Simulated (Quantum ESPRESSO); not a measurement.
A user runs Quantum ESPRESSO on BaNaH3Pd (P6_3/mmc, 12 atoms in the cell) and asks whether the run is sound. The aim is a self-consistent single point with DFT, LDA (PW92), plane waves, PseudoDojo standard norm-conserving (LDA) pseudopotentials.

Input as run:

```fortran
&control
    calculation = 'scf',
    prefix = 'run',
    outdir = './work',
    pseudo_dir = './',
    verbosity = 'high',
    tprnfor = .true.,
    tstress = .true.,
/
&system
    ibrav = 0,
    nat = 12,
    ntyp = 4,
    ecutwfc = 45,
    occupations = 'smearing',
    smearing = 'gauss',
    degauss = 0.0036749,
/
&electrons
    conv_thr = 1.0d-9,
/
ATOMIC_SPECIES
Na    22.9898  Na.upf
Ba   137.3270  Ba.upf
H      1.0080  H.upf
Pd   106.4200  Pd.upf
ATOMIC_POSITIONS alat
Na    0.000000000    0.000000000    0.509859348
Na    0.000000000    0.000000000    0.000000000
Ba    0.000000000    0.577350269    0.764789022
Ba    0.500000000    0.288675135    0.254929674
H     0.252075000    0.145535569    0.764789022
H     0.247925000    0.720489835    0.254929674
H     0.000000000    0.291071138    0.254929674
H     0.500000000    0.574954266    0.764789022
H     0.747925000    0.145535569    0.764789022
H    -0.247925000    0.720489835    0.254929674
Pd    0.500000000    0.288675135    0.764789022
Pd    0.000000000    0.577350269    0.254929674
K_POINTS automatic
3 3 3  0 0 0
CELL_PARAMETERS angstrom
   6.089659850     0.000000000     0.000000000
  -3.044829925     5.273800130     0.000000000
   0.000000000     0.000000000     6.209740000
```

Log, with long lists cut:

```
     Message from routine setup:
     using ibrav=0 with symmetry is DISCOURAGED, use correct ibrav instead
     G-vector sticks info
     --------------------
     sticks:   dense  smooth     PW     G-vecs:    dense   smooth      PW
   [... lines left out ...]
         8        H      tau(   8) = (  0.8319500  0.6639000  0.7500000  )
         9        H      tau(   9) = (  0.8319500  0.1680500  0.7500000  )
        10        H      tau(  10) = (  0.1680500  0.8319500  0.2500000  )
        11        Pd     tau(  11) = (  0.6666667  0.3333333  0.7500000  )
        12        Pd     tau(  12) = (  0.3333333  0.6666667  0.2500000  )

     number of k points=     6  Gaussian smearing, width (Ry)=  0.0037
                       cart. coord. in units 2pi/alat
        k(    1) = (   0.0000000   0.0000000   0.0000000), wk =   0.0740741
        k(    2) = (   0.0000000   0.0000000   0.3268875), wk =   0.1481481
        k(    3) = (   0.0000000   0.3849002   0.0000000), wk =   0.4444444
        k(    4) = (   0.0000000   0.3849002   0.3268875), wk =   0.8888889
        k(    5) = (   0.3333333   0.5773503   0.0000000), wk =   0.1481481
        k(    6) = (   0.3333333   0.5773503   0.3268875), wk =   0.2962963

     Dense  grid:    54861 G-vectors     FFT dimensions: (  50,  50,  54)

     Initial potential from superposition of free atoms

     starting charge      79.9603, renormalised to      80.0000
     Self-consistent Calculation

     iteration #  1     ecut=    45.00 Ry     beta= 0.70

---- Real-time Memory Report at c_bands before calling an iterative solver
           121 MiB given to the printing process from OS
            84 MiB allocation reported by mallinfo(arena+hblkhd)
------------------

     total energy              =    -838.46084927 Ry
     estimated scf accuracy    <       3.43032112 Ry

     iteration #  2     ecut=    45.00 Ry     beta= 0.70

---- Real-time Memory Report at c_bands before calling an iterative solver
   [... lines left out ...]

---- Real-time Memory Report at c_bands before calling an iterative solver
           154 MiB given to the printing process from OS
           123 MiB allocation reported by mallinfo(arena+hblkhd)
------------------

     total energy              =    -840.66480379 Ry
     estimated scf accuracy    <       0.00000011 Ry

     iteration # 11     ecut=    45.00 Ry     beta= 0.70

---- Real-time Memory Report at c_bands before calling an iterative solver
           156 MiB given to the printing process from OS
           124 MiB allocation reported by mallinfo(arena+hblkhd)
------------------
     End of self-consistent calculation

     the Fermi energy is     6.8378 ev

!    total energy              =    -840.66480381 Ry
     estimated scf accuracy    <          2.5E-10 Ry
     smearing contrib. (-TS)   =      -0.00000000 Ry
     internal energy E=F+TS    =    -840.66480381 Ry

     convergence has been achieved in  11 iterations

     Forces acting on atoms (cartesian axes, Ry/au):

     atom    1 type  1   force =     0.00000000    0.00000000    0.00000000
     atom    2 type  1   force =     0.00000000    0.00000000    0.00000000
     atom    3 type  2   force =     0.00000000   -0.00000000   -0.00000000
     atom    4 type  2   force =    -0.00000000   -0.00000000    0.00000000
   [... lines left out ...]

     Total force =     0.026629     Total SCF correction =     0.000001

          total   stress  (Ry/bohr**3)                   (kbar)     P=     -645.84
  -0.00439716   0.00000000   0.00000000         -646.85        0.00        0.00
   0.00000000  -0.00439716   0.00000000            0.00     -646.85        0.00
   0.00000000   0.00000000  -0.00437671            0.00        0.00     -643.84

   JOB DONE.
```

Task: Is anything amiss in this input, and did it matter?

Result: The run is not sound. The fault is an energy in the wrong unit. A bare number is read in the key's own unit, and eV, Ry (13.6 eV) and Ha (27.2 eV) lie far apart, so the setting ends up far from the one that was meant. To fix it, convert the value to the unit that the key expects. The run converged in 11 iterations without an error; against the sound input the free energy goes up by 1.40 eV/atom, the pressure goes from -4.31 to -64.58 GPa, the largest force goes from 0.261 to 0.280 eV/Å and the gap on the mesh goes from 1.442 to 1.417 eV.

An input that runs soundly differs in these lines (not the only fix; some lines may just follow from the change or write a value another way):
```diff
-    ecutwfc = 45,
+    ecutwfc = 90,
```

With that input, the run converged in 12 iterations: free energy E − TS -11454.6429 eV; top of the valence band (on the code's own zero) 6.57 eV; gap on the k-point mesh 1.44 eV; pressure -4.31 GPa; largest force (vector length) 0.261 eV/Å (DFT, LDA (PW92), plane waves, PseudoDojo standard norm-conserving (LDA) pseudopotentials).

On the sound input: the starting cell comes from a database of computed structures (which also holds hypothetical and non-ambient phases and stackings), without a prior relaxation at this level. With a pressure of about -4 GPa the cell is away from its equilibrium volume at this level.
